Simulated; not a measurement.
The starting structures come from a database of crystals and need not be the phases stable at ambient conditions.

# Evanescent states of Cs2HgPdCl6 (I4/mmm, not sure to be the ambient phase, 10 atoms a cell, 32.4 Å³ an atom) along the normal of (100)

All values below come from r2SCAN (plane waves, PAW).

The gap is the functional's own, uncorrected, and κ follows it; spin-orbit coupling is left out.

Energies count from the valence-band top; κ is the least over a 4×4 mesh across the current.

| E (eV) | κ (1/Å) | where |
|---|---|---|
| 0.04 | 0.186 | off Γ |
| 0.12 | 0.235 | off Γ |
| 0.20 | 0.271 | off Γ |
| 0.28 | 0.306 | off Γ |
| 0.36 | (withheld) | off Γ |
| 0.44 | (withheld) | Γ |
| 0.52 | (withheld) | Γ |
| 0.60 | (withheld) | Γ |
| 0.68 | (withheld) | Γ |
| 0.76 | (withheld) | Γ |
| 0.84 | (withheld) | Γ |
| 0.92 | (withheld) | Γ |
| 1.00 | (withheld) | Γ |
| 1.08 | (withheld) | Γ |
| 1.16 | 0.241 | Γ |
| 1.24 | 0.224 | Γ |
| 1.32 | 0.205 | Γ |
| 1.40 | 0.153 | off Γ |

Task: Some entries are withheld; supply them.

Result: 
- 0.36, κ (1/Å): 0.323
- 0.44, κ (1/Å): 0.332
- 0.52, κ (1/Å): 0.326
- 0.60, κ (1/Å): 0.318
- 0.68, κ (1/Å): 0.310
- 0.76, κ (1/Å): 0.302
- 0.84, κ (1/Å): 0.292
- 0.92, κ (1/Å): 0.281
- 1.00, κ (1/Å): 0.269
- 1.08, κ (1/Å): 0.256
